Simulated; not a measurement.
MgS, element substitutions

The reference is MgS in the rock salt structure (space group Fm-3m, No. 225; a = 5.182 Å).

Each row replaces one element on all its sites; cell and atoms are relaxed.

Levels (PAW): PBEsol (420 eV, no spin-orbit coupling); r2SCAN (500 eV, without spin-orbit coupling); HSE06 (420 eV, no spin-orbit coupling).

Band gaps by level, all at the geometries relaxed with PBEsol:

```
case      PBEsol   r2SCAN    HSE06
-------  -------  -------  -------
base     2.73 eV  3.49 eV  3.83 eV
Mg → Ca  2.16 eV        …        …
S → O    4.62 eV        …  6.47 eV
S → C       zero     zero        –
```

### Question
What belongs in the blanks?

### Answer

- Mg → Ca, r2SCAN: 2.72 eV
- Mg → Ca, HSE06: 3.33 eV
- S → O, r2SCAN: 5.61 eV

Single points use the geometry relaxed with PBEsol. HSE06 was sampled on its mesh, a few special points and the semilocal edge points, so its gap is an upper bound. Stability against distortions was not tested. As relaxed here, MgC is a hypothetical phase, not in the database extracts checked. The final runs are not spin-polarised.
